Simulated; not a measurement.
**By hand: surface energy of the NbAs(001) slab, the mean of its two faces**

This concerns the surface energy of the NbAs(001) slab, the mean of its two faces. Reaction: 4 NbAs (I4₁md) → cell A.

A: a slab of NbAs (I4₁md) cut along (001), 8 atoms, square cell of 3.47 Å (12.1 Å²), symmetry Pmm2 within 0.02 Å, 10.7 Å thick under 16 Å of vacuum, in-plane vectors held at the crystal's; planes from bottom to top: (Nb | As) × 4, its two faces unlike (dipole correction applied); the cut runs through the narrower of the crystal's two kinds of gap between Nb and As planes, which breaks more Nb–As bonds than a cut through the wider gap, so the energy is that of this termination and not of the easiest (001) cleavage; all atoms within 0.5 Å of the crystal's sites, in a cell too small to show a reconstruction; the host is a cell from a database of computed structures that this text hasn't matched to a measured one; spin state with PBE: run without spin.

Method: PAW, neutral cells at 0 K with nuclei at rest, on structures from PBE. The program runs with its default PAW set. Other levels take these structures. The lattices are those relaxed with PBE, so at other levels the solids can be strained, which adds to the spread. A dispersion term (D3(BJ), or D4 for r2SCAN) was computed beside these levels and is taken off wherever the name lacks it.

Total energies of the cells in eV, at zero smearing width. They compare only within one column; the weights balance every element.

```csv
cell,atoms,weight,PBE,LDA
A: NbAs(001) slab,8,+1,-37634.03915,-36865.05602
NbAs (I4₁md),4,−2,-18819.59740,-18435.51689
```

PBE: (-37634.03915) − 2 × (-18819.59740) = 5.1557 eV; dividing by 2 × 12.062 Å² and converting at 16.022 J/m² per eV/Å² gives 3.42 J/m².

LDA: (-36865.05602) − 2 × (-18435.51689) = 5.9778 eV; dividing by 2 × 12.062 Å² and converting at 16.022 J/m² per eV/Å² gives 3.97 J/m².
